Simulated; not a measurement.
The starting structures come from a database of crystals and need not be the phases stable at ambient conditions.

 Where the default PAW files enter, the runs use the earlier of the program's two default sets.

Data:

```
CELL_PARAMETERS angstrom
      3.82886     0.00000     0.00000
     -1.91443     5.35268     0.00000
      0.00000     0.00000    12.67273
ATOMIC_POSITIONS crystal
  Si 0.75727 0.51454 0.94511
  Si 0.24273 0.48546 0.05489
  Si 0.24273 0.48546 0.44511
  Si 0.75727 0.51454 0.55489
  Si 0.42869 0.85738 0.15727
  Si 0.57131 0.14262 0.84273
  Si 0.57131 0.14262 0.65727
  Si 0.42869 0.85738 0.34273
  Si 0.97127 0.94254 0.90937
  Si 0.02873 0.05746 0.09063
  Si 0.02873 0.05746 0.40937
  Si 0.97127 0.94254 0.59063
```

Space group of this cell: Cmcm. The cell is taken as given.

These are r2SCAN (plane waves, PAW) values and carry that method's errors.

The current runs along the normal of the first two printed vectors; no spin-orbit coupling. Scaled by the factor s: all lengths (ions clamped). Meshes 8×8×4 and 8×6 across the current in all rows.

```json
[
 {"s": "0.98", "mean pressure (GPa)": "6.4", "slowest mid-gap decay constant κ (1/Å)": "0.142"},
 {"s": "1.00", "mean pressure (GPa)": "0.2", "slowest mid-gap decay constant κ (1/Å)": "0.150"},
 {"s": "1.02", "mean pressure (GPa)": "-4.5", "slowest mid-gap decay constant κ (1/Å)": "?"}
]
```

Task: Take the slope of the slowest mid-gap decay constant κ against ln s from the two given rows, extrapolate to s = 1.02, and say what the run there gives.

Result: Slope = (0.142 − 0.150) / ln 0.98 = 0.396 1/Å. The line gives 0.150 + (0.396) × ln 1.02 = 0.158 1/Å. The run gives 0.155 1/Å, 0.003 1/Å under the line, 36 % of the predicted step.
